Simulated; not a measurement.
Band offset of Si/AlP (110) on Si by the potential line-up, from a (110) superlattice of 7 layers of Si and 7 of AlP (both in the zinc blende type), in-plane lattice that of Si strained by -2 %; the cell holds Si14Al7P7. Offsets are the edge of AlP less that of Si.

Values marked by level come from PBE (plane waves to 420 eV, PAW); HSE06 (plane waves to 420 eV, PAW). Geometries and values that name no level are of the first. Spin–orbit coupling is left out; PBE gaps are too small against experiment. Its k-point mesh 6×5×1, Fermi–Dirac width 0.01 eV. HSE06 ran on meshes of its own (5×3×1, 5×4×5); its edges and gaps are taken over the mesh and over extra points off it, mostly where PBE has its edges.

| quantity (eV) | Si | AlP |
|---|---|---|
| valence edge over the bulk's mean potential (HSE06) | 4.705 | 2.617 |
| conduction edge over the same (HSE06) | 5.530 | 4.509 |

In the superlattice the mean electrostatic potential energy in AlP lies +1.037 eV against that in Si (PBE).

Problem. Work out the offsets.

Solution. Valence: 2.617 − (4.705) + (+1.037) = -1.05 eV. Conduction: 4.509 − (5.530) + (+1.037) = +0.02 eV.
